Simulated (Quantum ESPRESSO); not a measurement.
## Quantum ESPRESSO run on AlGaN2 (P3m1, 4 atoms in the cell): self-consistent single point

Method: LDA (PZ), GBRV 1.5 ultrasoft (LDA) pseudopotentials (plane waves; Quantum ESPRESSO).

Input as run:

```fortran
&control
 calculation = 'scf'
 prefix = 'scf'
 outdir = './out'
 pseudo_dir = './'
 verbosity = 'high'
 tprnfor = .true.
 tstress = .true.
/
&system
 ibrav = 0
 nat = 4
 ntyp = 3
 ecutwfc = 50
 ecutrho = 250
 occupations = 'fixed'
 nbnd = 24
/
&electrons
 conv_thr = 1.0d-10
/
ATOMIC_SPECIES
Al    26.9815  al_lda_v1.uspp.F.UPF
Ga    69.7230  ga_lda_v1.4.uspp.F.UPF
N     14.0070  n_lda_v1.2.uspp.F.UPF
CELL_PARAMETERS angstrom
   3.129553846     0.000000000     0.000000000
  -1.564776923     2.710273133     0.000000000
   0.000000000     0.000000000     5.071406000
ATOMIC_POSITIONS alat
Al    0.000000000    0.000000000    1.635265729
Ga    0.500000000    0.288675135    0.805658265
N     0.500000000    0.288675135    0.181170614
N     0.000000000    0.000000000    1.017926053
K_POINTS automatic
7 7 3  0 0 0
```

The program printed (abridged):

```
     Message from routine setup:
     using ibrav=0 with symmetry is DISCOURAGED, use correct ibrav instead
     G-vector sticks info
     --------------------
     sticks:   dense  smooth     PW     G-vecs:    dense   smooth      PW
     Sum         595     475    151                19339    13861    2297

     bravais-lattice index     =            0
     lattice parameter (alat)  =       5.9140  a.u.
     unit-cell volume          =     290.2822 (a.u.)^3
     number of atoms/cell      =            4
     number of atomic types    =            3
     number of electrons       =        32.00
     number of Kohn-Sham states=           24
     kinetic-energy cutoff     =      50.0000  Ry
     charge density cutoff     =     250.0000  Ry
     scf convergence threshold =      1.0E-10
     mixing beta               =       0.7000
     number of iterations used =            8  plain     mixing
     Exchange-correlation= SLA  PZ   NOGX NOGC
                           (   1   1   0   0   0   0   0)

     crystal axes: (cart. coord. in units of alat)
               a(1) = (   1.000000   0.000000   0.000000 )
               a(2) = (  -0.500000   0.866025   0.000000 )
               a(3) = (   0.000000   0.000000   1.620488 )

     reciprocal axes: (cart. coord. in units 2 pi/alat)
               b(1) = (  1.000000  0.577350 -0.000000 )
               b(2) = (  0.000000  1.154701  0.000000 )
               b(3) = (  0.000000 -0.000000  0.617098 )

     ./al_lda_v1.uspp.F.UPF
     Pseudo is Ultrasoft + core correction, Zval =  3.0
     Using radial grid of  893 points,  3 beta functions with:
     Q(r) pseudized with  8 coefficients,  rinner =    0.900   0.900   0.900
                                                       0.900   0.900

     ./ga_lda_v1.4.uspp.F.UPF
     Pseudo is Ultrasoft + core correction, Zval = 19.0
     Using radial grid of  871 points,  6 beta functions with:
     Q(r) pseudized with  8 coefficients,  rinner =    1.250   1.250   1.250
                                                       1.250   1.250

     ./n_lda_v1.2.uspp.F.UPF
     Pseudo is Ultrasoft + core correction, Zval =  5.0
     Using radial grid of  729 points,  4 beta functions with:
     Q(r) pseudized with  8 coefficients,  rinner =    0.900   0.900   0.900

     atomic species   valence    mass     pseudopotential
     Al                3.00    26.98150     Al( 1.00)
     Ga               19.00    69.72300     Ga( 1.00)
     N                 5.00    14.00700     N ( 1.00)

      6 Sym. Ops. (no inversion) found

   Cartesian axes

     site n.     atom                  positions (alat units)
         1        Al     tau(   1) = (   0.0000000   0.0000000   1.6352657  )
         2        Ga     tau(   2) = (   0.5000000   0.2886751   0.8056583  )
         3        N      tau(   3) = (   0.5000000   0.2886751   0.1811706  )
         4        N      tau(   4) = (   0.0000000   0.0000000   1.0179261  )

   Crystallographic axes

     site n.     atom                  positions (cryst. coord.)
         1        Al     tau(   1) = (  0.0000000  0.0000000  1.0091190  )
         2        Ga     tau(   2) = (  0.6666667  0.3333333  0.4971700  )
         3        N      tau(   3) = (  0.6666667  0.3333333  0.1118000  )
         4        N      tau(   4) = (  0.0000000  0.0000000  0.6281600  )

     number of k points=    20
                       cart. coord. in units 2pi/alat
        k(    1) = (   0.0000000   0.0000000   0.0000000), wk =   0.0136054
        k(    2) = (   0.0000000   0.0000000   0.2056993), wk =   0.0272109
        k(    3) = (   0.0000000   0.1649572   0.0000000), wk =   0.0816327
   [... 17 lines left out ...]

     Dense  grid:    19339 G-vectors     FFT dimensions: (  30,  30,  50)

     Smooth grid:    13861 G-vectors     FFT dimensions: (  27,  27,  45)

     Initial potential from superposition of free atoms

     starting charge      30.9978, renormalised to      32.0000

     Self-consistent Calculation

     iteration #  1     ecut=    50.00 Ry     beta= 0.70
     Davidson diagonalization with overlap

---- Real-time Memory Report at c_bands before calling an iterative solver
           106 MiB given to the printing process from OS
            33 MiB allocation reported by mallinfo(arena+hblkhd)
------------------
     ethr =  1.00E-02,  avg # of iterations =  4.5

     total energy              =    -460.24274152 Ry
     estimated scf accuracy    <       3.48164543 Ry

     iteration #  2     ecut=    50.00 Ry     beta= 0.70
     Davidson diagonalization with overlap

---- Real-time Memory Report at c_bands before calling an iterative solver
           141 MiB given to the printing process from OS
            54 MiB allocation reported by mallinfo(arena+hblkhd)
------------------
     ethr =  1.00E-02,  avg # of iterations =  2.1

     total energy              =    -461.57114002 Ry
     estimated scf accuracy    <       3.84743942 Ry

     iteration #  3     ecut=    50.00 Ry     beta= 0.70
     Davidson diagonalization with overlap

---- Real-time Memory Report at c_bands before calling an iterative solver
           142 MiB given to the printing process from OS
            54 MiB allocation reported by mallinfo(arena+hblkhd)
------------------
     ethr =  1.00E-02,  avg # of iterations =  2.0

     total energy              =    -462.22685300 Ry
     estimated scf accuracy    <       0.12409947 Ry

   [... 6 blocks of this kind left out ...]

     iteration # 10     ecut=    50.00 Ry     beta= 0.70
     Davidson diagonalization with overlap

---- Real-time Memory Report at c_bands before calling an iterative solver
           145 MiB given to the printing process from OS
            57 MiB allocation reported by mallinfo(arena+hblkhd)
------------------
     ethr =  9.30E-11,  avg # of iterations =  2.5

     total energy              =    -462.23593536 Ry
     estimated scf accuracy    <          8.6E-10 Ry

     iteration # 11     ecut=    50.00 Ry     beta= 0.70
     Davidson diagonalization with overlap

---- Real-time Memory Report at c_bands before calling an iterative solver
           145 MiB given to the printing process from OS
            57 MiB allocation reported by mallinfo(arena+hblkhd)
------------------
     ethr =  2.69E-12,  avg # of iterations =  3.4

     End of self-consistent calculation

          k = 0.0000 0.0000 0.0000 (  1761 PWs)   bands (ev):

   -82.9764 -82.9711 -82.9711  -6.6198  -5.3202  -4.1268  -4.1268  -3.8429
    -3.8429  -2.9885   2.2910   7.7487   7.7487   9.0109   9.1329   9.1329
    12.0641  14.5164  18.7616  19.4579  19.4579  20.7765  21.1108  21.1108

     occupation numbers
     1.0000   1.0000   1.0000   1.0000   1.0000   1.0000   1.0000   1.0000
     1.0000   1.0000   1.0000   1.0000   1.0000   1.0000   1.0000   1.0000
     0.0000   0.0000   0.0000   0.0000   0.0000   0.0000   0.0000   0.0000

          k = 0.0000 0.0000 0.2057 (  1744 PWs)   bands (ev):

   -82.9761 -82.9710 -82.9710  -6.2615  -5.5370  -4.1269  -4.1269  -3.8440
    -3.8440  -3.5913   3.8382   7.0161   7.8619   7.8619   9.0081   9.0081
    13.5499  14.6981  18.1966  19.0131  19.4733  19.4733  20.3973  20.3973

     occupation numbers
     1.0000   1.0000   1.0000   1.0000   1.0000   1.0000   1.0000   1.0000
     1.0000   1.0000   1.0000   1.0000   1.0000   1.0000   1.0000   1.0000
     0.0000   0.0000   0.0000   0.0000   0.0000   0.0000   0.0000   0.0000

   [... 18 blocks of this kind left out ...]

     highest occupied, lowest unoccupied level (ev):     9.1329   12.0641

!    total energy              =    -462.23593536 Ry
     estimated scf accuracy    <          4.4E-11 Ry

     The total energy is the sum of the following terms:
     one-electron contribution =    -411.79665524 Ry
     hartree contribution      =     222.82062397 Ry
     xc contribution           =     -63.03690728 Ry
     ewald contribution        =    -210.22299681 Ry

     convergence has been achieved in  11 iterations

     Forces acting on atoms (cartesian axes, Ry/au):

     atom    1 type  1   force =     0.00000000   -0.00000000   -0.03810690
     atom    2 type  2   force =     0.00000000    0.00000000    0.01620463
     atom    3 type  3   force =     0.00000000   -0.00000000    0.01565223
     atom    4 type  3   force =     0.00000000   -0.00000000    0.00625004

     Total force =     0.044708     Total SCF correction =     0.000026

          total   stress  (Ry/bohr**3)                   (kbar)     P=      -14.28
  -0.00003397   0.00000000   0.00000000           -5.00        0.00        0.00
   0.00000000  -0.00003397  -0.00000000            0.00       -5.00       -0.00
   0.00000000  -0.00000000  -0.00022325            0.00       -0.00      -32.84

   JOB DONE.
```

The run converged in 11 iterations.

The starting cell comes from a database of computed structures (which also holds hypothetical and non-ambient phases and stackings), without a prior relaxation at this level. Its lattice was rescaled by up to half a per cent. One atom was moved a little off its site on purpose.
